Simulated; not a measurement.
The reference is KTaO3 in the cubic perovskite structure (space group Pm-3m, No. 221; a = 4.024 Å). Axes: x, y, z lie along the cube axes.

Calculations: PBE (PAW; 420 eV plane waves; spin-orbit coupling left out).

Strains are applied to the cell and any free atomic positions relax; under biaxial strain the out-of-plane vector relaxes too.

One change was made to it. Results:

The band gap stays 2.16 eV; the energy increases by 2.9 meV/atom; the volume per atom drops by 0.16 Å³ to 12.88 Å³; the smallest direct gap shrinks by 0.02 eV, from 2.78 eV to 2.76 eV.

Question: What was done to the base?
(A) biaxial strain −2.50 %, plane normal [111], relaxed out of plane
(B) biaxial strain −2.00 %, plane normal [111], relaxed out of plane
(C) biaxial strain −1.00 %, plane normal [111], relaxed out of plane

Answer: C, biaxial strain −1.00 %, plane normal [111], relaxed out of plane. For comparison, the energy relative to the base in the other runs: biaxial strain −2.50 %, plane normal [111], relaxed out of plane gives +18 meV/atom; biaxial strain −2.00 %, plane normal [111], relaxed out of plane gives +12 meV/atom.

With Ta present, leaving out spin-orbit coupling can change the band edges. Stability against distortions was not tested.
